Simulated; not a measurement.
Consider a (10-10) superlattice of 5 layers of AlAs and 5 of MgSe (both in the wurtzite type), in-plane lattice that of AlAs; the cell holds Al10As10Mg10Se10 (AlAs and MgSe held in this type, which need not be the stable form). Offsets are the edge of MgSe less that of AlAs.

Levels used, each named beside its values: PBE (plane waves to 420 eV, PAW); HSE06 (plane waves to 420 eV, PAW). Geometries and values that name no level are of the first. Scalar-relativistic, without spin–orbit coupling; PBE gaps are too small against experiment. Its k-point mesh 6×4×1, Fermi–Dirac width 0.01 eV. HSE06 ran on meshes of its own (5×3×3); its edges and gaps are taken over the mesh and over extra points off it, mostly where PBE has its edges.

Q: Predict its period, gap and band alignment.

A: The period is 36.74 Å and the in-plane lattice vector is 4.042 Å. The strain of bulk MgSe held on this lattice, in plane and along the normal comes out as -5.06 and -3.22 %, then +4.29 % and the PBE gap of the superlattice over the mesh and listed points off it comes out as 1.51 eV. The valence offset, MgSe less AlAs (PBE) comes out as -1.25 eV and the valence offset, MgSe less AlAs (HSE06 edges on the PBE line-up) comes out as -1.47 eV. The conduction offset, MgSe less AlAs (HSE06 edges on the PBE line-up) comes out as -0.29 eV. The alignment (HSE06 edges on the PBE line-up) comes out as type II (staggered).
